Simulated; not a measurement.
## Hf, element substitutions

The parent structure is Hf in the hcp (Mg type) structure (space group P6_3/mmc, No. 194).

```
Hf
1.0
    3.15907     0.00000     0.00000
   -1.57954     2.73584     0.00000
    0.00000     0.00000     4.99993
Hf
2
Direct
  0.33333   0.66667   0.75000
  0.66667   0.33333   0.25000
```

Each row replaces one element on all its sites; cell and atoms are relaxed.

Method: PBEsol (PAW, no SOC).

```csv
change,shortest interatomic distance,c/a ratio
base,3.095 Å,1.583
Hf → Nb,2.833 Å,1.832
Hf → W,2.752 Å,1.779
Hf → Ce,3.126 Å,1.797
```

The 4f electrons are in the valence with no U and their state was not checked, so volumes and moments can be off. Whether these cells are dynamically stable was not tested. For Nb, W and Ce in this form, whether it has been made was not checked. Starting moments died away, wholly or in part, for Hf → Ce; another magnetic solution may exist. All final runs are without spin polarisation. This is not the structure that Nb has at room temperature and ambient pressure. This is not the structure that W has at room temperature and ambient pressure. Nor is it that of Ce, which is fcc under these conditions.
